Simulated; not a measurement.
Most stable of the computed structures of the (111)B surface of zinc-blende AlSb (Sb plane on top) against the chemical potentials. Δμ(H) counts from half an H2 molecule at 0 K; Δμ(Al) runs from -0.34 eV (Sb-rich) to 0 (Al-rich), a span set by the bulk's formation energy. Candidates: 2x2 Sb adatom at T1 [spin, 0.4 μB a cell]; 2x2 with 1 H on 4 top atoms [spin, 1.7 μB a cell]; 2x2 with 3 H on 4 top atoms; 2x2 Al adatom at T1 [spin, 0.5 μB a cell]. Reservoirs: Al: fcc Al, Sb: rhombohedral Sb. These are constructed structures in small cells; real faces may alloy, dewet or reconstruct in larger ones, and not all known structures of the face are among them. Slabs of about 15 Å with all that they carry, Fermi-Dirac smearing of 0.025 eV. Bottom of the slabs: H caps. Relaxed from the named starts with such symmetry as they have, on meshes of like density; energies extrapolated to zero smearing; no spin-orbit coupling, no U. Spin-polarised runs, if any, are marked in brackets, and their order is one that fits the cell; the others ran without spin.

The numbers are results of PBE (plane waves to 420 eV, PAW), not measurements.

| Δμ(H) (eV) | Δμ(Al) = -0.34 eV | Δμ(Al) = -0.26 eV | Δμ(Al) = -0.17 eV | Δμ(Al) = -0.09 eV | Δμ(Al) = 0.00 eV |
|---|---|---|---|---|---|
| -2.0 | 2x2 Sb adatom at T1 | ? | 2x2 Sb adatom at T1 | 2x2 Sb adatom at T1 | 2x2 Al adatom at T1 |
| -1.5 | 2x2 Sb adatom at T1 | 2x2 Sb adatom at T1 | 2x2 Sb adatom at T1 | 2x2 with 1 H on 4 top atoms | 2x2 Al adatom at T1 |
| -1.0 | 2x2 with 1 H on 4 top atoms | 2x2 with 1 H on 4 top atoms | 2x2 with 1 H on 4 top atoms | 2x2 with 1 H on 4 top atoms | 2x2 with 1 H on 4 top atoms |
| -0.5 | 2x2 with 3 H on 4 top atoms | 2x2 with 3 H on 4 top atoms | ? | 2x2 with 3 H on 4 top atoms | 2x2 with 3 H on 4 top atoms |
| 0.0 | 2x2 with 3 H on 4 top atoms | 2x2 with 3 H on 4 top atoms | ? | 2x2 with 3 H on 4 top atoms | 2x2 with 3 H on 4 top atoms |

Some entries are withheld; supply them.


- -2.0, Δμ(Al) = -0.26 eV: 2x2 Sb adatom at T1
- -0.5, Δμ(Al) = -0.17 eV: 2x2 with 3 H on 4 top atoms
- 0.0, Δμ(Al) = -0.17 eV: 2x2 with 3 H on 4 top atoms
